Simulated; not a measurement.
**Response to strain in V4GeS8**

Base system: V4GeS8 (space group F-43m, No. 216; a = 9.515 Å; ferromagnetic; a cell from a computed database, its experimental status unchecked). Axes: x, y, z lie along the cube axes.

Strains are applied to the cell and any free atomic positions relax; under biaxial strain the out-of-plane vector relaxes too.

Method: PBEsol (PAW, no spin-orbit coupling).

Notes on the quantities. energy relative to the base: free energy F.

```csv
change,energy relative to the base,space group,volume per atom,largest site moment
base,0 meV/atom,F-43m (No. 216),16.57 Å³,0.37 μB
"biaxial strain −3.08 %, plane normal [001], relaxed out of plane",___,I-4m2 (No. 119),___,0.32 μB
"biaxial strain −0.31 %, plane normal [110], relaxed out of plane",0.0 meV/atom,Imm2 (No. 44),16.54 Å³,0.46 μB
isotropic strain −2.63 %,___,F-43m (No. 216),15.29 Å³,0.28 μB
tensor shear ε_xz = −0.60 %,0.0 meV/atom,Imm2 (No. 44),16.56 Å³,0.48 μB
```

What belongs in the blanks?


- biaxial strain −3.08 %, plane normal [001], relaxed out of plane, energy relative to the base: +17 meV/atom
- biaxial strain −3.08 %, plane normal [001], relaxed out of plane, volume per atom: 15.92 Å³
- isotropic strain −2.63 %, energy relative to the base: +30 meV/atom

Other magnetic orders, which the real material may have, were not ruled out. Stability against distortions was not tested. The base started in F222 and relaxed to F-43m at this level.
